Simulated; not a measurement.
The reference is KNbO3 (space group P4mm, No. 99).

Space group P4mm (No. 99); a = 3.992 Å, b = 3.992 Å, c = 4.229 Å, α = 90.00°, β = 90.00°, γ = 90.00°

```
atom  site  symmetry       x       y       z
----  ----  --------  ------  ------  ------
Nb      1b       4mm  0.5000  0.5000  0.4590
K       1a       4mm  0.0000  0.0000  0.9414
O       1b       4mm  0.5000  0.5000  0.8923
O       2c      2mm.  0.0000  0.5000  0.4066
```

Computed with an electronic-structure code, PBE, PAW, cutoff 420 eV, no spin-orbit coupling, earlier PAW set.

For the base:

The density comes out as 4.44 g/cm³. The band gap comes out as 1.60 eV and the width of the top valence band is 1.50 eV.

Modification: hydrostatic tension (pressure −2 GPa).

Q: What does the calculation give for the density, band gap and width of the top valence band after the change?

A: The density falls by 0.84 g/cm³ to 3.60 g/cm³; the band gap goes up by 0.05 eV, from 1.60 eV to 1.65 eV; the width of the top valence band grows by 0.25 eV (1.50 eV → 1.75 eV).

Load acts through the strain it causes; cell and atoms are relaxed under it. Stability against distortions was not tested. This is not the structure that KNbO3 has at room temperature and ambient pressure.
